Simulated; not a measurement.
Starting geometry of a relaxation of a model of amorphous Si₁₆B₁₀O₄₇, as a machine-learned potential (CHGNet) left it. It is a model cell: composition and starting density were chosen by hand, and all elements were melted together.

```
B10O47Si16
1.0
   10.19249     0.00000     0.00000
    0.00000    10.19249     0.00000
    0.00000     0.00000    10.19249
Si B O
16 10 47
Direct
  0.10504   0.69219   0.51608
  0.42339   0.27884   0.42106
  0.81996   0.46468   0.58333
  0.19638   0.43113   0.84357
  0.73982   0.92257   0.59021
  0.62483   0.10796   0.79387
  0.24309   0.18184   0.02426
  0.27139   0.01776   0.47468
  0.52720   0.71660   0.07323
  0.05518   0.56746   0.08394
  0.21060   0.35649   0.25037
  0.74175   0.52034   0.06911
  0.39359   0.94008   0.89940
  0.08438   0.10576   0.25345
  0.57656   0.36094   0.67165
  0.46818   0.77301   0.52602
  0.69808   0.24260   0.02070
  0.89502   0.94450   0.34672
  0.49435   0.69485   0.27014
  0.63818   0.24160   0.25740
  0.42573   0.56845   0.72252
  0.07471   0.44775   0.60032
  0.72585   0.45484   0.33461
  0.86707   0.70643   0.63935
  0.20638   0.89649   0.68341
  0.04785   0.76151   0.26440
  0.54394   0.50422   0.73427
  0.42107   0.68441   0.65214
  0.71477   0.15833   0.91637
  0.12412   0.47863   0.19832
  0.89916   0.54317   0.05582
  0.70951   0.37684   0.00583
  0.57229   0.79352   0.21069
  0.34431   0.06347   0.98960
  0.94669   0.70602   0.53086
  0.72461   0.32064   0.32493
  0.66757   0.18634   0.13864
  0.74674   0.51847   0.45054
  0.60661   0.84401   0.55367
  0.21917   0.28105   0.90009
  0.18099   0.00724   0.60834
  0.13628   0.73100   0.36354
  0.64849   0.63570   0.00303
  0.16394   0.77804   0.63803
  0.18981   0.01380   0.33591
  0.27581   0.90333   0.79826
  0.10130   0.25457   0.30877
  0.52792   0.98623   0.82764
  0.43647   0.80706   0.97876
  0.82224   0.82324   0.68738
  0.73522   0.35073   0.65467
  0.13130   0.53279   0.94835
  0.81668   0.95635   0.45459
  0.11508   0.10892   0.09397
  0.36844   0.89100   0.48242
  0.53096   0.23322   0.75531
  0.09800   0.39930   0.72230
  0.70508   0.53057   0.22549
  0.32017   0.38681   0.36196
  0.51940   0.21251   0.31113
  0.82859   0.58753   0.68854
  0.93630   0.05821   0.28568
  0.71420   0.05770   0.67105
  0.29777   0.28272   0.13623
  0.96182   0.40786   0.53857
  0.15309   0.54202   0.54402
  0.07076   0.71840   0.13769
  0.50503   0.35862   0.52981
  0.43551   0.62041   0.16900
  0.93432   0.82816   0.29072
  0.47548   0.67382   0.40009
  0.34789   0.15589   0.48802
  0.32121   0.51271   0.78606
```

Method: PBE, scalar-relativistic without spin-orbit coupling (plane waves to 420 eV, PAW). Sampling: the zone centre alone; Fermi-Dirac width 0.02 eV; no spin polarisation. The cell may change its volume and shape.

Bonds are counted up to Si-Si 2.60 Å, Si-B 2.28 Å, Si-O 1.90 Å, B-B 1.97 Å, B-O 1.64 Å, O-O 1.58 Å. Two cations that share two anions don't count as bonded, nor two that share one unless they lie closer than Si-Si 2.38 Å, Si-B 2.09 Å, B-B 1.80 Å.

**Question.** What does the relaxation do?

**Answer.** The energy falls by 10 meV/atom in 33 steps, and the largest force component goes from 0.63 to 0.016 eV/Å. Self-consistency was reached. The volume changes by +2.4 %, to 1084.7 Å³ (the energy change holds a step of up to some meV/atom where a fresh plane-wave basis is taken at the new cell). Stress components of up to 0.1 GPa stay. Mean coordination at one set of cut-offs (metal atoms count anions alone where O, N, F or Cl are present): Si 4.00 to 4.00, B 3.00 to 3.00, O 2.00 to 2.00.

**Question.** How do the atoms move (Å, apart from the cell's own change and a common shift)?

**Answer.** 
```json
[
 {"atom": "O50", "dx": "-0.96", "dy": "-0.33", "dz": "-0.43"},
 {"atom": "O35", "dx": "0.04", "dy": "0.56", "dz": "0.87"},
 {"atom": "O38", "dx": "0.92", "dy": "-0.35", "dz": "-0.30"},
 {"atom": "O65", "dx": "-0.11", "dy": "-0.53", "dz": "0.77"},
 {"atom": "O37", "dx": "-0.35", "dy": "0.64", "dz": "-0.43"},
 {"atom": "O66", "dx": "-0.66", "dy": "-0.05", "dz": "0.48"},
 {"atom": "O39", "dx": "-0.59", "dy": "0.48", "dz": "-0.18"},
 {"atom": "O60", "dx": "-0.27", "dy": "0.62", "dz": "-0.37"},
 {"atom": "O32", "dx": "0.66", "dy": "0.26", "dz": "-0.28"},
 {"atom": "B22", "dx": "-0.31", "dy": "-0.18", "dz": "0.63"},
 {"atom": "O55", "dx": "-0.22", "dy": "-0.38", "dz": "-0.55"},
 {"atom": "O69", "dx": "0.66", "dy": "-0.17", "dz": "-0.10"},
 {"atom": "O72", "dx": "0.05", "dy": "-0.27", "dz": "-0.62"},
 {"atom": "B20", "dx": "-0.29", "dy": "0.47", "dz": "-0.32"},
 {"atom": "Si1", "dx": "-0.20", "dy": "0.07", "dz": "0.60"},
 {"atom": "O58", "dx": "0.61", "dy": "0.11", "dz": "-0.13"},
 {"atom": "O51", "dx": "-0.34", "dy": "-0.03", "dz": "-0.53"},
 {"atom": "Si12", "dx": "0.52", "dy": "0.27", "dz": "-0.17"},
 {"atom": "O52", "dx": "0.48", "dy": "0.09", "dz": "0.35"},
 {"atom": "O31", "dx": "0.41", "dy": "0.38", "dz": "-0.22"},
 {"atom": "O42", "dx": "-0.19", "dy": "-0.11", "dz": "0.54"},
 {"atom": "O57", "dx": "-0.05", "dy": "-0.05", "dz": "0.58"},
 {"atom": "O43", "dx": "0.49", "dy": "0.26", "dz": "-0.10"},
 {"atom": "Si5", "dx": "-0.48", "dy": "0.02", "dz": "-0.25"},
 {"atom": "O70", "dx": "-0.03", "dy": "-0.24", "dz": "0.45"},
 {"atom": "B17", "dx": "0.15", "dy": "0.38", "dz": "-0.30"},
 {"atom": "O53", "dx": "-0.44", "dy": "-0.02", "dz": "-0.25"},
 {"atom": "O59", "dx": "-0.45", "dy": "-0.03", "dz": "0.22"},
 {"atom": "O67", "dx": "0.21", "dy": "0.02", "dz": "0.45"},
 {"atom": "B23", "dx": "0.43", "dy": "-0.05", "dz": "-0.22"},
 {"atom": "B26", "dx": "0.01", "dy": "-0.11", "dz": "0.47"},
 {"atom": "O71", "dx": "0.46", "dy": "-0.12", "dz": "-0.06"},
 {"atom": "O41", "dx": "0.44", "dy": "-0.10", "dz": "-0.05"},
 {"atom": "O68", "dx": "-0.41", "dy": "-0.16", "dz": "-0.02"},
 {"atom": "O44", "dx": "0.12", "dy": "-0.03", "dz": "0.41"},
 {"atom": "B19", "dx": "0.41", "dy": "-0.07", "dz": "-0.08"},
 {"atom": "O30", "dx": "-0.34", "dy": "-0.14", "dz": "0.16"},
 {"atom": "Si11", "dx": "-0.33", "dy": "-0.10", "dz": "0.21"},
 {"atom": "Si9", "dx": "0.38", "dy": "0.05", "dz": "-0.12"},
 {"atom": "O46", "dx": "0.39", "dy": "0.06", "dz": "0.00"},
 {"atom": "O29", "dx": "0.12", "dy": "0.27", "dz": "-0.26"},
 {"atom": "Si8", "dx": "0.00", "dy": "-0.23", "dz": "-0.28"},
 {"atom": "O48", "dx": "0.17", "dy": "0.15", "dz": "0.27"},
 {"atom": "O64", "dx": "-0.25", "dy": "-0.08", "dz": "0.24"},
 {"atom": "O40", "dx": "0.32", "dy": "-0.01", "dz": "0.14"},
 {"atom": "O45", "dx": "-0.26", "dy": "-0.24", "dz": "-0.01"},
 {"atom": "B24", "dx": "-0.34", "dy": "0.01", "dz": "0.02"},
 {"atom": "B25", "dx": "0.32", "dy": "-0.02", "dz": "0.11"},
 {"atom": "O47", "dx": "-0.23", "dy": "-0.18", "dz": "0.16"},
 {"atom": "Si2", "dx": "-0.27", "dy": "0.03", "dz": "-0.19"},
 {"atom": "O36", "dx": "-0.24", "dy": "0.10", "dz": "-0.18"},
 {"atom": "Si15", "dx": "-0.19", "dy": "-0.01", "dz": "-0.24"},
 {"atom": "O49", "dx": "0.28", "dy": "-0.09", "dz": "-0.07"},
 {"atom": "O28", "dx": "-0.16", "dy": "0.00", "dz": "-0.25"},
 {"atom": "Si3", "dx": "0.06", "dy": "-0.28", "dz": "-0.09"},
 {"atom": "O61", "dx": "-0.10", "dy": "-0.15", "dz": "-0.23"},
 {"atom": "Si10", "dx": "0.20", "dy": "0.11", "dz": "0.17"},
 {"atom": "O27", "dx": "-0.16", "dy": "0.04", "dz": "-0.22"},
 {"atom": "Si16", "dx": "-0.09", "dy": "-0.02", "dz": "-0.25"},
 {"atom": "Si4", "dx": "0.18", "dy": "0.02", "dz": "0.20"},
 {"atom": "O34", "dx": "0.01", "dy": "-0.13", "dz": "0.22"},
 {"atom": "O62", "dx": "-0.06", "dy": "-0.22", "dz": "-0.08"},
 {"atom": "B21", "dx": "-0.12", "dy": "0.01", "dz": "-0.19"},
 {"atom": "Si13", "dx": "0.21", "dy": "0.01", "dz": "0.09"},
 {"atom": "B18", "dx": "-0.17", "dy": "-0.14", "dz": "0.02"},
 {"atom": "Si14", "dx": "-0.13", "dy": "-0.17", "dz": "0.01"},
 {"atom": "O33", "dx": "0.15", "dy": "0.09", "dz": "-0.07"},
 {"atom": "O73", "dx": "-0.07", "dy": "-0.01", "dz": "-0.16"},
 {"atom": "Si7", "dx": "0.02", "dy": "-0.08", "dz": "0.14"},
 {"atom": "O63", "dx": "-0.11", "dy": "-0.01", "dz": "-0.09"},
 {"atom": "Si6", "dx": "0.04", "dy": "0.12", "dz": "-0.02"},
 {"atom": "O54", "dx": "0.00", "dy": "-0.07", "dz": "0.01"},
 {"atom": "O56", "dx": "0.01", "dy": "0.07", "dz": "-0.02"}
]
```
